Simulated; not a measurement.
A periodic model of amorphous B₄₀C₈H₁₂:

```
CELL_PARAMETERS angstrom
      7.93012     0.00000     0.00000
      0.00000     7.93012     0.00000
      0.00000     0.00000     7.93012
ATOMIC_POSITIONS crystal
  B  0.79272 0.90948 0.39343
  B  0.11848 0.42186 0.69510
  B  0.07084 0.57933 0.38403
  B  0.84238 0.86627 0.59420
  B  0.24053 0.86750 0.30480
  B  0.32226 0.36738 0.98395
  B  0.33016 0.37301 0.76222
  B  0.32841 0.99693 0.13123
  B  0.63971 0.96682 0.57942
  B  0.74018 0.52639 0.56615
  B  0.40359 0.70259 0.25695
  B  0.00697 0.11923 0.90279
  B  0.78392 0.29732 0.62108
  B  0.53981 0.48050 0.49375
  B  0.62645 0.58942 0.88648
  B  0.74420 0.85552 0.78386
  B  0.98549 0.00658 0.50301
  B  0.33346 0.16588 0.89472
  B  0.88069 0.67624 0.69593
  B  0.05230 0.76903 0.56039
  B  0.24529 0.70741 0.87801
  B  0.24213 0.90687 0.90307
  B  0.25360 0.29295 0.55479
  B  0.09976 0.64551 0.73611
  B  0.72158 0.54446 0.34670
  B  0.40758 0.55081 0.88121
  B  0.27473 0.57101 0.05114
  B  0.00418 0.25578 0.56977
  B  0.60732 0.18289 0.59591
  B  0.13898 0.88359 0.10260
  B  0.58176 0.93077 0.37416
  B  0.17122 0.08865 0.60898
  B  0.96998 0.50980 0.84312
  B  0.86114 0.68787 0.45356
  B  0.93281 0.29614 0.78566
  B  0.54400 0.48282 0.71341
  B  0.76914 0.45905 0.76690
  B  0.86382 0.04078 0.23180
  B  0.18654 0.67090 0.21894
  B  0.80379 0.96736 0.96048
  C  0.45897 0.31757 0.59427
  C  0.52064 0.55706 0.31667
  C  0.10632 0.41192 0.48313
  C  0.15942 0.92289 0.47643
  C  0.35817 0.20361 0.11495
  C  0.17538 0.06228 0.81462
  C  0.44603 0.89588 0.24621
  C  0.96821 0.98741 0.07007
  H  0.51770 0.86925 0.53832
  H  0.47399 0.11909 0.86121
  H  0.48567 0.44964 0.23776
  H  0.48953 0.21743 0.15546
  H  0.97408 0.52603 0.99296
  H  0.67922 0.60432 0.02594
  H  0.61247 0.76492 0.81709
  H  0.17583 0.42867 0.02666
  H  0.26920 0.24659 0.21321
  H  0.68446 0.04374 0.01990
  H  0.79704 0.44252 0.26376
  H  0.81053 0.18249 0.24184
```

Methods: PBE, scalar-relativistic without spin-orbit coupling; r2SCAN, scalar-relativistic without spin-orbit coupling; HSE06, scalar-relativistic without spin-orbit coupling. Neutral PBE cell, which sets geometry, pressure and energy: sampling: a 2×2×2 Γ-centred mesh; Fermi-Dirac width 0.05 eV; no spin polarisation. Exact exchange is cut at the faces of this 8 Å cell, which leaves hybrid gaps a finite-size error.

Preparation: random packing, a CHGNet melt and quench, and a DFT relaxation. The hot cell started wider than the set density and was brought back towards it in steps. It is the lowest in DFT energy of 2 quenches. It is a model cell: composition and starting density were chosen by hand, and all elements were melted together. No dispersion term was used. Its density started from a set value of 1.80 and ended at 1.80 g/cm³. Cooling (nominally 730 K/ps over its main leg) ran many orders faster than in experiment, which tends to leave more defects and strain. A cell of this size samples the disorder only roughly. The volume was held where the preparation left it.

Problem. Give the pressure and the spacing of the highest filled and lowest empty levels.

Solution. 
```json
{
 "Pressure on a 2×2×2 Γ-centred mesh": "-3.82 GPa",
 "Largest force and stress component on that mesh (the relaxation ran on one k-point at (1/4, 1/4, 1/4))": "0.22 eV/Å and 6.6 GPa",
 "Gap on a 2×2×2 Γ-centred mesh (PBE)": "0.38 eV",
 "Gap at the zone centre (PBE)": "0.36 eV",
 "Gap at the zone centre (r2SCAN)": "0.47 eV",
 "Gap at the zone centre (HSE06)": "0.97 eV",
 "Distance between the nearest levels spread over more than a fifth of the atoms or a third of the atoms of their main element (six at least) (PBE, zone centre)": "0.36 eV"
}
```

Problem. At PBE and the zone centre, how localised are the states just below and above the Fermi level (participation number: the atoms over which a state spreads)?

Solution. The highest filled state is spread over 26.9 atoms' worth, largest on B32, with weights by element (charge in smoothed Voronoi cells) B 0.79, C 0.17, H 0.04. The lowest empty state is spread over 30.2 atoms' worth, largest on B12, with weights by element (charge in smoothed Voronoi cells) B 0.85, H 0.08, C 0.07.

Cut-offs for bonds: B-B 2.08 Å, B-C 1.94 Å, B-H 1.42 Å, C-C 1.82 Å, C-H 1.32 Å, H-H 0.90 Å.
